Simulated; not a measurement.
Unnamed-code run on BAs (R3m, 2 atoms in the cell): self-consistent single point.

Method: PBE, norm-conserving files (source: dft) (plane waves; the unnamed code).

The change in words: lattice scaled by 0.98; basis.ecutwfc: 420 eV → 800 eV; hamiltonian.pseudopotentials: {kind: paw} (the program's default PAW files) → {kind: nc, source: dft}. Reference geometry:
```xyz
2
Lattice="0.0000 2.3828 2.3828 2.3828 0.0000 2.3828 2.3828 2.3828 0.0000" Properties=species:S:1:pos:R:3 pbc="T T T"
B      0.0289     0.0289     0.0289
As     1.1914     1.1914     1.1914
```

Reference input (self-consistent single point, DFT, PBE, plane waves, default PAW files): basis.ecutwfc = 420 eV; kpoints.mp_grid.grid = 9 9 9; hamiltonian.xc = pbe; hamiltonian.pseudopotentials = {kind: paw} (the program's default PAW files); scf.occupations.method = fermi_dirac; scf.occupations.width = 0.02 eV. This run's input differs from it in these lines:

Unnamed-code input:
```diff
@@ -2,5 +2,5 @@
   lattice:
-    - [0.00000000, 2.38283000, 2.38283000]
-    - [2.38283000, 0.00000000, 2.38283000]
-    - [2.38283000, 2.38283000, 0.00000000]
+    - [0.00000000, 2.33517300, 2.33517300]
+    - [2.33517300, 0.00000000, 2.33517300]
+    - [2.33517300, 2.33517300, 0.00000000]
   atoms:
@@ -9,3 +9,3 @@
 basis:
-  ecutwfc: 420.0
+  ecutwfc: 800.0
 kpoints:
@@ -16,3 +16,4 @@
   pseudopotentials:
-    kind: paw
+    kind: nc
+    source: dft
 scf:
```

Output (repeated stretches shortened):

```
SCF iter   1: F=—  HF=-2965.723469 eV  |F-HF|=—  |Δ(HF+E_count)|=         —  Δρ=1.03e-1  dr2=2.69e0  ethr=3.10e-3  ⟨swp⟩=6.5  Hψ=7514  notcnv=0
all-band conjugate gradients solve this SCF's bands
preconditioner: auto → none
SCF iter   2: F=—  HF=-2964.886489 eV  |F-HF|=—  |Δ(HF+E_count)|=   8.37e-1  Δρ=3.48e-2  dr2=1.72e-1  ethr=3.10e-3  ⟨swp⟩=4.1  Hψ=3243  notcnv=0
   [... lines left out ...]
SCF iter   5: F=—  HF=-2964.846897 eV  |F-HF|=—  |Δ(HF+E_count)|=   5.25e-4  Δρ=1.36e-3  dr2=2.23e-4  ethr=2.73e-5  ⟨swp⟩=2.7  Hψ=1677  notcnv=0
SCF iter   6: F=—  HF=-2964.846882 eV  |F-HF|=—  |Δ(HF+E_count)|=   1.45e-5  Δρ=1.69e-4  dr2=3.24e-6  ethr=1.24e-6  ⟨swp⟩=2.1  Hψ=1488  notcnv=0
SCF iter   7: F=—  HF=-2964.846870 eV  |F-HF|=—  |Δ(HF+E_count)|=   1.21e-5  Δρ=2.15e-5  dr2=6.24e-8  ethr=5.56e-10  ⟨swp⟩=5.3  Hψ=6754  notcnv=0
SCF iter   8: F=-2964.846870 eV  HF=-2964.846870 eV  |F-HF|=2.43e-10  |Δ(HF+E_count)|=   7.20e-9  Δρ=2.87e-6  dr2=1.03e-9  ethr=3.46e-10  ⟨swp⟩=3.0  Hψ=4367  notcnv=0
SCF 1 converged in 8 iterations: F = -2964.846870 eV  dr2 = 1.03e-9
Free energy (F): -2964.846870 eV
Internal energy: -2964.846870 eV  (E = F + TS)
E sigma→0 (E₀):  -2964.846870 eV
Fermi energy:    13.167890 eV
--- Forces (eV/Å), atoms counted from 1 ---
  atom   1  B     -0.58602593    -0.58602593    -0.58602593
  atom   2  As     0.58600569     0.58600569     0.58600569
--- Stress (GPa, compression-positive) ---
       13.980387       2.035131       2.035131
        2.035131      13.980387       2.035131
        2.035131       2.035131      13.980387
  P = ⅓ Tr σ = 13.9804 GPa (139.804 kbar)
  The stress holds the Pulay correction. Without it, at fixed plane waves, as pw.x and ABINIT print it: P = -117.3520 GPa
```

The run converged in 8 iterations. Against the reference run the pressure goes from 3.98 to 13.98 GPa, the largest force goes from 0.912 to 1.015 eV/Å and the gap on the mesh goes from 0.999 to 0.961 eV.

The starting cell has typed, rounded lattice constants, without a prior relaxation at this level. Its lattice was rescaled by up to half a per cent. One atom was moved a little off its site on purpose. For this run, on top of that: lattice scaled by 0.98. Forces in this geometry exceed 1 eV/Å. The unnamed code's pressure includes its estimate of the finite-basis (Pulay) stress. Without the estimate this run gives -117.35 GPa. The cutoff lies below the one recommended for these files.
